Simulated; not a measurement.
## Cd: pressure series

Base system: Cd in the hcp (Mg type) structure (space group P6_3/mmc, No. 194; a = 3.0159 Å, c = 5.8216 Å).

Cell and atoms are relaxed at each pressure.

All numbers come from Kohn–Sham DFT with the PBE functional, run with PAW and 420 eV plane waves, no SOC, earlier PAW set.

Notes on the quantities. enthalpy: H = E + PV relative to the base's energy.

```
change            lattice parameter a       enthalpy
----------------  -------------------  -------------
base                          3.016 Å              –
pressure −2 GPa               3.046 Å  -0.29 eV/atom
pressure −1 GPa               3.029 Å  -0.15 eV/atom
pressure 0.3 GPa              3.012 Å  +0.04 eV/atom
pressure 0.7 GPa              3.009 Å  +0.10 eV/atom
pressure 1.5 GPa              3.015 Å  +0.21 eV/atom
pressure 3 GPa                3.005 Å  +0.41 eV/atom
pressure 5 GPa                2.980 Å  +0.68 eV/atom
pressure 7.5 GPa              2.955 Å  +1.00 eV/atom
pressure 10 GPa                   ___  +1.31 eV/atom
```

Q: Fill in the withheld entries from the trend.

A: 
- pressure 10 GPa, lattice parameter a: 2.934 Å

Load acts through the strain it causes; cell and atoms are relaxed under it. Stability against distortions was not tested. Competing high-pressure phases were not computed.
